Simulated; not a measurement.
A periodic model of amorphous IGZO (In14Ga6Zn6O36):

```
Ga3In7Zn3O18
1.0
    9.37202     0.00000     0.00000
    0.00000     9.37202     0.00000
    0.00000     0.00000     9.37202
In Ga Zn O
14 6 6 36
Cartesian
  3.39892   7.10281   1.36967
  2.61504   5.65870   4.89525
  8.10068   6.04090   4.78667
  2.12207   9.22527   3.63975
  0.24419   3.04383   4.12891
  5.18432   1.00239   2.61260
  0.64785   5.77054   2.18601
  6.92904   0.61337   8.75690
  5.76416   4.13012   0.92978
  0.94455   9.05789   0.24392
  0.63037   5.87611   7.98601
  4.11989   4.92107   7.63513
  5.09946   8.10405   4.98595
  3.69201   2.17711   5.30932
  0.01990   2.73638   0.52046
  7.59405   3.97528   7.90663
  8.90426   8.80878   6.43658
  6.73972   7.24451   1.73477
  6.56689   6.99961   7.79384
  1.21428   2.14789   7.18794
  2.97821   8.23192   7.28588
  5.79524   4.36736   4.22497
  7.09225   1.86816   5.73534
  8.57637   9.01646   3.18454
  2.95645   3.52877   2.02250
  3.60343   1.49407   8.95720
  1.57114   1.75666   9.09154
  7.63461   3.57173   4.80235
  2.88530   7.94280   5.23331
  5.28438   1.23070   0.51707
  5.47579   0.92509   4.87735
  0.86247   3.53496   2.01796
  4.29296   4.20763   5.58036
  3.15508   1.78668   3.24156
  3.81313   3.67916   0.06984
  2.86055   5.47361   2.81260
  0.69184   8.08239   7.72454
  8.61533   0.97498   0.60465
  6.61912   2.41436   7.53093
  4.82137   7.21138   7.07314
  8.08756   5.84096   7.04419
  5.26918   6.18147   1.37264
  0.99017   8.11577   2.17443
  7.17319   7.83106   0.00287
  0.60137   5.21422   4.31860
  1.75351   3.07433   5.63025
  5.32043   3.23187   2.73889
  4.03255   8.50715   2.89331
  7.07272   8.72930   6.92029
  2.40510   5.82141   6.95893
  9.05794   1.26961   6.50991
  6.04876   6.29179   4.55772
  7.77281   3.78385   0.46029
  3.04129   8.62924   9.27520
  3.03365   1.11452   7.02577
  1.62420   6.08780   0.39245
  8.01132   6.14517   2.53152
  6.05557   5.11657   8.29585
  9.02639   7.93604   4.84393
  6.73956   8.81927   2.76213
  0.38923   1.04528   3.66152
  0.17288   3.68202   8.02336
```

Methods: PBE, scalar-relativistic without spin-orbit coupling; r2SCAN, scalar-relativistic without spin-orbit coupling; HSE06, scalar-relativistic without spin-orbit coupling. Neutral PBE cell, which sets geometry, pressure and energy: sampling: a 2×2×2 Γ-centred mesh; Fermi-Dirac width 0.02 eV; no spin polarisation. Exact exchange is cut at the faces of this 9 Å cell, which leaves hybrid gaps a finite-size error.

The cell was made by melting and quenching with the CHGNet potential and then relaxed with DFT. O atoms were pushed apart under 1.9 Å during the dynamics, to hinder bonds among them. The hot cell started wider than the set density and was brought back towards it in steps. It is the lowest in DFT energy of 2 quenches. It is a model cell: composition and starting density were chosen by hand, and all elements were melted together. No dispersion term was used. Its density started from a set value of 6.16 and ended at 6.04 g/cm³. The quench (nominally 190 K/ps over its main leg) was far faster than any real one, so the model tends to hold more defects than a real film. One small periodic cell is one sample of the glass; other quenches scatter about these values. The volume was free in the relaxation, at fixed shape.

Problem. Give the pressure, the energy against reference phases and the spacing of the highest filled and lowest empty levels.

Solution. 
| Property | Value |
|---|---|
| Pressure on a 2×2×2 Γ-centred mesh | 0.22 GPa |
| Largest force and stress component on that mesh (the relaxation ran on the zone centre alone) | 0.07 eV/Å and 2.6 GPa |
| Energy relative to bixbyite In2O3 + spinel ZnGa2O4 + wurtzite ZnO (lowest mix at this level among the phases computed, not always the ambient ones) | 0.171 eV/atom |
| Level gap on a 2×2×2 Γ-centred mesh (PBE) | 0.65 eV |
| Level gap at the zone centre (PBE) | 0.65 eV |
| Level gap at the zone centre (r2SCAN) | 1.14 eV |
| Level gap at the zone centre (HSE06) | 2.21 eV |
| Distance between the nearest levels spread over more than a fifth of the atoms or a third of the atoms of their main element (six at least) (PBE, zone centre) | 0.78 eV |

Problem. At PBE and the zone centre, how localised are the states just below and above the Fermi level (participation number: the atoms over which a state spreads)?

Solution. The highest filled state is spread over 4.8 atoms' worth, largest on O61, with weights by element (charge in smoothed Voronoi cells) O 0.92, Zn 0.05, In 0.03. The lowest empty state is spread over 56.0 atoms' worth, largest on In13, with weights by element (charge in smoothed Voronoi cells) O 0.50, In 0.32, Zn 0.11.

At PBE the levels at the filled edge of the gap are localised (band-tail or defect states).

Bonds are counted up to In-In 3.12 Å, In-Ga 2.90 Å, In-Zn 2.90 Å, In-O 2.60 Å, Ga-Ga 2.68 Å, Ga-Zn 2.68 Å, Ga-O 2.30 Å, Zn-Zn 2.68 Å, Zn-O 2.62 Å, O-O 1.58 Å. Two cations that share two anions don't count as bonded, nor two that share one unless they lie closer than In-In 3.04 Å, In-Ga 2.82 Å, In-Zn 2.82 Å, Ga-Ga 2.61 Å, Ga-Zn 2.61 Å, Zn-Zn 2.61 Å.

Added carriers, by PBE, scalar-relativistic without spin-orbit coupling run with an electronic-structure code on the zone centre alone. Charged cells keep the cell fixed and stand in a uniform background, with no image correction, at a width of 0.01 eV; where the count is odd the moment is locked at 1 μB, unless the neutral cell bore moments. Each starts from the undistorted neutral geometry alone. PBE's self-interaction favours spread-out carriers, so it can miss traps that a hybrid finds.

Problem. What happens at PBE when the cell takes an extra electron and the atoms relax?

Solution. Relaxation lowers the charged cell by 0.01 eV. The largest moves are O36 0.01 Å, In2 0.01 Å, In1 0.01 Å, In12 0.01 Å. The level that holds the added charge spreads over 56.1 atoms' worth, most on In13 (weight 0.03): a carrier spread over the cell. No bond crosses its cut-off with a change of over 0.15 Å (metal-metal contacts aside). Made neutral again at that geometry, the cell lies +0.00 eV from the neutral start.

Problem. What happens at PBE when the cell takes a hole and the atoms relax?

Solution. Relaxation lowers the charged cell by 0.12 eV. The largest moves are O61 0.29 Å, O51 0.23 Å, O56 0.21 Å, O39 0.16 Å. The level that was emptied spreads over 3.8 atoms' worth, most on O61 (weight 0.40): a localised (trapped) carrier, which neighbours of that atom can share. No bond crosses its cut-off with a change of over 0.15 Å (metal-metal contacts aside). Made neutral again at that geometry, the cell lies +0.48 eV from the neutral start (a closed shell was imposed there, with levels 0.09 eV apart, so this is an upper bound).
